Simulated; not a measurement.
H2S on the 1x1 (101) surface of anatase TiO2 (cut with top plane O), one in a 2x1 cell, energies for each (39.6 Å²). Energies are against H2S(g), without zero-point or thermal terms; each row is named by its start (#2, #3: further inequivalent places of a kind).

Host crystal: anatase TiO2, with a band gap (PBE, scalar-relativistic without spin-orbit coupling).

Calculation: PBE with D3(BJ) dispersion (plane waves to 420 eV, PAW).

Slab: 39 atoms, 9.4 Å thick at the start under the adsorbate (thin: gaps and levels are the slab's own); k 3x4x1, smearing 0.01 eV, dipole-corrected; 14 atoms held, the rest relaxed; each run with such symmetry as its start has; no spin, no spin-orbit, no U.

A negative adsorption energy means that the adsorbate is more stable on the surface than in its reference. Starts that drift may end in the same place. Heights count from the host atoms within 0.3 Å of the top one.

```
starting site                       E_ads (eV)  height (Å)  nearest host atom (Å)  bonded to  change of the vacuum step (eV)  lateral drift (Å)
----------------------------------  ----------  ----------  ---------------------  ---------  ------------------------------  -----------------
top O                                    -0.66        1.77                Ti 2.85         Ti                           -0.73                2.8
top O #2                                 -0.66        1.77                Ti 2.86         Ti                           -0.73                2.0
over Ti at depth 0.9 Å                   -0.66        1.77                Ti 2.86         Ti                           -0.73                1.2
over Ti at depth 1.4 Å                   -0.70        1.77                Ti 2.85         Ti                           -0.42                2.2
hollow O-O-O over O at depth 4.4 Å       -0.66        1.77                Ti 2.85         Ti                           -0.73                2.6
```
